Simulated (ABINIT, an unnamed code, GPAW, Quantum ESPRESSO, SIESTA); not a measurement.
# One structure in several programs: ZnS (P6_3mc, 4 atoms in the cell)

Self-consistent single point.

```xyz
4
Lattice="3.8058 0.0000 0.0000 -1.9029 3.2959 0.0000 0.0000 0.0000 6.2380" Properties=species:S:1:pos:R:3 pbc="T T T"
Zn     0.0000     2.1973     0.0009
Zn     1.9029     1.0986     3.1199
S      0.0000     2.1973     2.3384
S      1.9029     1.0986     5.4574
```

Shared settings, as the unnamed code writes them: kpoints.mp_grid.grid = 6 6 3; scf.occupations.method = fermi_dirac; scf.occupations.width = 0.05 eV. Potentials and cutoffs stand in the table.

```csv
code,model,pressure (GPa),largest force (eV/Å),gap on the mesh (eV),cutoff
ABINIT,"PBE, PAW (JTH v2.0 PBE PAW)",2.21,0.012,2.208,816 eV
Quantum ESPRESSO,"PBE, PSlibrary PAW (PBE) pseudopotentials",1.47,0.012,2.205,50 Ry
unnamed code,"PBE, default PAW files",2.27,0.012,2.220,420 eV
GPAW,"PBE, GPAW PAW datasets PBE (gpaw-data 1.0.1)",2.39,0.012,2.213,800 eV
SIESTA,"GGA PBE, numerical atomic orbitals TZP, PseudoDojo PBE standard norm-conserving potentials (rewritten from UPF to PSML)",0.70,0.061,2.506,grid 300 Ry
```

Gaps are read on the mesh.

The spread over the programs that give each value: pressure within 1.69 GPa; largest force within 0.049 eV/Å; gap on the mesh within 0.301 eV.

SIESTA uses small atom-centred bases, whose incompleteness enters pressures, forces and empty levels differently from a plane-wave cutoff. The unnamed code's pressure is given at a fixed set of plane waves, as the other plane-wave codes print theirs; with its correction for the finite basis it is 2.34 GPa. In the pressure, SIESTA (by 1.54) lies more than 1 GPa from the median of the plane-wave programs. In the gap, SIESTA (by 0.296) lies more than 0.12 eV from the median of the plane-wave programs.

On the base mesh (8 8 5) the same programs gave: the unnamed code pressure 2.26 GPa, gap on the mesh 2.221 eV; Quantum ESPRESSO pressure 1.46 GPa, gap on the mesh 2.206 eV; ABINIT pressure 2.20 GPa, gap on the mesh 2.209 eV; GPAW pressure 2.39 GPa, gap on the mesh 2.213 eV; SIESTA pressure 0.69 GPa, gap on the mesh 2.507 eV.

The starting cell comes from a database of computed structures (which also holds hypothetical and non-ambient phases and stackings), without a prior relaxation at this level.

Left out of this page: CP2K (on another mesh); FLEUR (with a known weakness of the program).

Keys are those of the unnamed code.
